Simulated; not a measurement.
The reference is ZnS in the zinc blende structure (space group F-43m, No. 216; a = 5.357 Å). Axes: x, y, z lie along the cube axes.

Calculations: PBEsol (PAW; 420 eV plane waves; no SOC).

Base values:

```
Item                                 Value
---------------------  -------------------
Valence-band top at Γ  0.00, 0.00, 0.00 eV
```

Modification: tensor shear ε_xz = −0.79 % (engineering shear γ = -0.0158), atoms relaxed at fixed cell.

Task: What happens to the stress?

Result: The stress (xx, yy, zz, yz, xz, xy; compression positive) comes out as (-0.01, -0.01, -0.01, 0.00, 0.77, 0.00) GPa.

Task: What happens to the energy relative to the base?

Result: The energy increases by 0.7 meV/atom.

Task: Predict the new valence-band top at Γ.

Result: The valence-band top at Γ (three highest levels, from the VBM) changes from 0.00, 0.00, 0.00 eV to 0.00, -0.05, -0.09 eV.

The levels and masses belong to the bands next to the band gap. The cells carry an imposed strain or load. No phonon test of stability was made.
